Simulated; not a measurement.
Consider ZrSe2 in the CdI2 type structure (space group P-3m1, No. 164; a = 3.6619 Å, c = 5.8417 Å; layered, stacked along the Cartesian z axis).

All numbers come from PBEsol-D3(BJ) (plane waves to 420 eV, PAW, without spin-orbit coupling).

Before the change:

| Property | Value |
|---|---|
| c/a ratio | 1.595 |
| Lattice parameter a | 3.662 Å |

One thing is altered: cell and atoms relaxed at a pressure of 1.8 GPa.

Estimate the effect on the c/a ratio and lattice parameter a.

The c/a ratio drops by 0.006 to 1.589; the lattice parameter a shrinks by 0.038 Å, from 3.662 Å to 3.624 Å.

Load acts through the strain it causes; cell and atoms are relaxed under it. No phonon test of stability was made. The final runs are not spin-polarised.

The program is a quantum-chemistry and plane-wave code.
